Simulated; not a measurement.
AlSb under load (space group Imm2), PBEsol with spin-orbit coupling, rigid bands. Condition of this run: uniaxial stress along [110] of -2 GPa (compression positive) (the target of the relaxation). Band gap 0.70 eV, N_c = 1.81e19 cm⁻³ and N_v = 3.72e18 cm⁻³ at 300 K, conductivity masses along x (a = (0.04, 3.12, 3.04) Å; b = (3.12, 0.04, 3.04) Å; c = (3.16, 3.16, 0.00) Å) of 0.249 mₑ (electrons) and 0.303 mₑ (holes). Take k_BT = 0.02585 eV.

Problem. What thermal injection velocity √(2k_BT/πm) limits a ballistic channel along the direction named?

Solution. 1.08e7 cm/s for electrons and 9.77e6 cm/s for holes, a ratio of √(m_h/m_e) = 1.10, for dilute carriers.

Problem. A film of it is 8 nm thick, with its normal along the direction named. Estimate the confinement energies in an infinite well.

Solution. ħ²π²/(2m t²) = 0.376 eV·nm²/(m/mₑ × t²) gives 23.6 meV for electrons and 19.4 meV for holes, so the gap would widen to about 0.74 eV. Finite barriers and nonparabolic bands lower this, and with several valleys or bands the heaviest mass along the normal sets the lowest level, not this average.

Problem. What built-in voltage has an abrupt junction with N_A = 1e17 and N_D = 1e17 cm⁻³, all dopants ionised?

Solution. V_bi = E_g/e − (k_BT/e) ln(N_c N_v/(N_A N_D)) = 0.70 − 0.02585 × 8.81 = 0.47 V, for the computed gap.

Rigid bands with the computed gap; masses take one relaxation time for all states.
